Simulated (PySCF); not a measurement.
PySCF 2.14.0, BP86/def2-svpd, df: Al(H)2(Cl)(OH2) (O.[AlH2][Cl]), 7 atoms. The geometry is a generated start, not checked to be a minimum at this level.

| Property | Result |
|---|---|
| task | energy |
| method | bp86 |
| basis | def2-svpd |
| two-electron scheme | density fitting |
| mol.max_memory | 3000 MB |
| mf.max_cycle | 100 |
| mf.init_guess | minao (default) |
| mf.DIIS | CDIIS (default) |
| mf.diis_space | 8 (default) |
| mf.conv_tol | 1e-09 (default) |
| mf.grids.level | 3 (default) |
| basis functions | 106 |
| grid points | 91376 |

```xyz
7

Al     0.2896    -0.7580    -0.3335
H      0.8823    -1.3871     0.9535
H      1.2993    -0.1795    -1.3654
Cl    -1.5014    -1.4601    -1.0245
O     -0.2498     0.9370     0.4438
H     -1.1325     1.3219     0.5078
H      0.4125     1.5258     0.8184
```

One run each on 2 threads, 1 BLAS thread. Values of level_shift (Hartree) tried: 0 (default), 0.1, 0.3, 1.

**Question.** Which value of level_shift (Hartree) needs the fewest Fock builds, and what happens away from it?

**Answer.** Fewest Fock builds, within one of each other: 0 (default) with 12, 0.1 with 11. The count rises to 32 at 1. All converge to one solution.

```json
[
 {"level_shift (Hartree)": "0 (default)", "Fock builds": "12", "end": "same solution"},
 {"level_shift (Hartree)": "0.1", "Fock builds": "11", "end": "same solution"},
 {"level_shift (Hartree)": "0.3", "Fock builds": "14", "end": "same solution"},
 {"level_shift (Hartree)": "1", "Fock builds": "32", "end": "same solution"}
]
```
